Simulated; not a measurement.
A computed series for Cu: response to strain

Base system: Cu in the fcc (Cu type) structure (space group Fm-3m, No. 225; a = 3.518 Å; relaxed with 0.1 eV smearing). Axes: x, y, z lie along the cube axes.

Strains are applied to the cell and any free atomic positions relax.

Calculations: LDA (PAW, no spin-orbit coupling).

Candidates:
(a) uniaxial strain ε_zz = +2.50 %
(b) uniaxial strain ε_zz = +0.50 %
(c) uniaxial strain ε_zz = +1.50 %
(d) uniaxial strain ε_zz = +3.00 %
(e) uniaxial strain ε_zz = −2.00 %

Notes on the quantities. energy relative to the base: free energy F.

Task: Order them by energy relative to the base, lowest first.

Result: (b) uniaxial strain ε_zz = +0.50 % (+0.2 meV/atom), (c) uniaxial strain ε_zz = +1.50 % (+1.7 meV/atom), (e) uniaxial strain ε_zz = −2.00 % (+3.3 meV/atom), (a) uniaxial strain ε_zz = +2.50 % (+4.8 meV/atom), (d) uniaxial strain ε_zz = +3.00 % (+6.8 meV/atom)

No phonon test of stability was made. All final runs are without spin polarisation.
